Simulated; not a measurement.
We look at the energy of the reaction as written. Reaction: 12 C (graphite) + 3 N2 (gas) → cell A. The sign is products less reactants.

Cell A: a layer of C (graphite, P6₃/mmc), 18 atoms, hexagonal cell of 8.54 Å (63.1 Å²), symmetry P6/mmm within 0.02 Å, 0.0 Å thick under 16 Å of vacuum, in-plane vectors held at the crystal's; planes from bottom to top: C12N6, all atoms in one plane; 6 C missing from the crystal's sites; added, foreign or displaced atoms, within the planes: six times N bound to 2 C at 1.35 Å; spin state with PBE: run without spin, k-point mesh 4×4×1.
```yaml
crystal:
  lattice:
    - [8.53898, 0.00000, 0.00000]
    - [4.26949, 7.39497, 0.00000]
    - [0.00000, 0.00000, 16.00000]
  atoms:
    - { symbol: C, position: [0.17203, 0.00270, 0.50000] }
    - { symbol: C, position: [0.16130, 0.33064, 0.50000] }
    - { symbol: N, position: [0.32941, 0.00392, 0.50000] }
    - { symbol: C, position: [0.00270, 0.17203, 0.50000] }
    - { symbol: C, position: [0.33064, 0.16130, 0.50000] }
    - { symbol: N, position: [0.00392, 0.32941, 0.50000] }
    - { symbol: C, position: [0.00270, 0.82527, 0.50000] }
    - { symbol: C, position: [0.33064, 0.50806, 0.50000] }
    - { symbol: N, position: [0.00392, 0.66667, 0.50000] }
    - { symbol: C, position: [0.17203, 0.82527, 0.50000] }
    - { symbol: C, position: [0.16130, 0.50806, 0.50000] }
    - { symbol: N, position: [0.32941, 0.66667, 0.50000] }
    - { symbol: C, position: [0.82527, 0.17203, 0.50000] }
    - { symbol: C, position: [0.50806, 0.16130, 0.50000] }
    - { symbol: N, position: [0.66667, 0.32941, 0.50000] }
    - { symbol: C, position: [0.82527, 0.00270, 0.50000] }
    - { symbol: C, position: [0.50806, 0.33064, 0.50000] }
    - { symbol: N, position: [0.66667, 0.00392, 0.50000] }
```

Reference: C (graphite, P6₃/mmc), 48 atoms in the cell, the relaxed perfect crystal repeated, atoms not moved again, k-point mesh 4×4×4 on the run's own vectors.

Reference: an isolated N2 molecule (singlet) in a box of 11 × 11 × 13 Å.

Computed with an electronic-structure code (plane waves, PAW), the program's default PAW set, cutoff 420 eV, 500 eV for r2SCAN. The structures are at rest with PBE+D3(BJ), within the held lattices; other levels are single points on them. HSE06 runs on coarser k-point meshes, mended by the PBE difference between the two meshes. Some cells are metallic or hold partly filled levels, where a hybrid on a coarse mesh is less sure. Neutral cells; Fermi-Dirac smearing of at most 0.05 eV in the solids, energies taken to zero width. The lattices are those relaxed with PBE+D3(BJ), so at other levels the solids can be strained, which adds to the spread. A dispersion term (D3(BJ), or D4 for r2SCAN) was computed beside these levels and is taken off wherever the name lacks it. Static lattices, no vibrational contributions. The structures are the rest points that the relaxations reached, not proven lowest. No correction for cell size. Cell A has symmetry P6/mmm within 0.02 Å and got no random move, so less symmetric positions, which may lie lower, weren't tried.

**Question.** What value does PBE give?

**Answer.** 4.84 eV, for 12 C (graphite) + 3 N2 (gas) → cell A.

**Question.** List the value at the remaining levels and say how far they part.

**Answer.** 
```tsv
Method	value (eV)	less PBE
PBE+D3(BJ)	5.54	0.70
r2SCAN	5.53	0.69
r2SCAN+D4	5.98	1.14
HSE06	5.40	0.56
```

The levels shown span 1.14 eV, from PBE (4.84) to r2SCAN+D4 (5.98).

The program is a first-principles code.
